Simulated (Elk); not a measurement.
A self-consistent single point of Ag in a hypothetical bcc structure (Im-3m, 1 atom in the cell; silver is fcc in nature) with Elk.

Level of theory: LDA (PW92), all-electron FP-LAPW, Elk's shipped species files, default APW+lo basis in Elk.

```yaml
crystal:
  lattice:
    - [-1.66393, 1.66393, 1.66393]
    - [1.66393, -1.66393, 1.66393]
    - [1.66393, 1.66393, -1.66393]
  atoms:
    - { symbol: Ag, position: [0.00000, 0.00000, 0.00000] }
```

Reference input (self-consistent single point, DFT, LDA (PW92), all-electron FP-LAPW, Elk's shipped species files, default APW+lo basis): swidth = 0.00367493 Ha; ngridk = 12 12 12; rmtscf = 0.99; maxscl = 100. This run's input differs from it in these lines:

```diff
@@ -3,4 +3,4 @@
 
-rmtscf
-  0.99
+rmtdelta
+  0.2
```

The program printed (abridged):

```
│ Self-consistent loop started │
│ Loop number : 1 │
 total energy                :     -5308.07143119
│ Loop number : 2 │
 total energy                :     -5308.31817658
RMS change in Kohn-Sham potential (target) :   0.1576572763     (  0.1000000000E-05)
Absolute change in total energy (target)   :   0.2467453878     (  0.1000000000E-03)
│ Loop number : 3 │
 total energy                :     -5311.00523646
RMS change in Kohn-Sham potential (target) :   0.7995653749E-01 (  0.1000000000E-05)
Absolute change in total energy (target)   :    2.748746225     (  0.1000000000E-03)
│ Loop number : 4 │
   [... lines left out ...]
Absolute change in total energy (target)   :    10.91878208     (  0.1000000000E-03)
│ Loop number : 98 │
 total energy                :     -5311.74663763
RMS change in Kohn-Sham potential (target) :   0.1787391724E-01 (  0.1000000000E-05)
Absolute change in total energy (target)   :    3.886644915     (  0.1000000000E-03)
│ Loop number : 99 │
 total energy                :     -5311.22642552
RMS change in Kohn-Sham potential (target) :   0.3005556141E-01 (  0.1000000000E-05)
Absolute change in total energy (target)   :   0.4514491174     (  0.1000000000E-03)
│ Loop number : 100 │
Reached self-consistent loops maximum

Energies :
 Fermi                       :     0.191885285267
 total energy                :     -5311.01900200

Density of states at Fermi energy :    14.43772011
 (states/Hartree/unit cell)

Estimated indirect band gap :   0.4756934907E-02
 from k-point     53 to k-point      7
Estimated direct band gap   :   0.9216426732E-01
 at k-point      7

Charges :
 core                        :    28.00000000
 valence                     :    19.00000000
 interstitial                :    1.098972194
 muffin-tins (core leakage)
  species :    1 (Ag)
   atom    1                 :    45.90102781     (  0.1259568450E-08)
 total in muffin-tins        :    45.90102781
 total calculated charge     :    47.00010476
 total charge                :    47.00000000
 error                       :   0.1047627341E-03

│ Self-consistent loop stopped │
```

The run ended unconverged after 100 iterations. Its total energy was still jumping by tenths of a hartree or more between loops, so the last printed values are not those of the ground state. The estimated band gaps don't mean an insulator: the density of states at the Fermi energy is finite, as in a metal. 

The starting cell comes from a database of computed structures (which also holds hypothetical and non-ambient phases and stackings), without a prior relaxation at this level. Its lattice was rescaled by up to half a per cent. Values depend on the basis (sphere radii, cutoffs, local orbitals), which need not be converged.
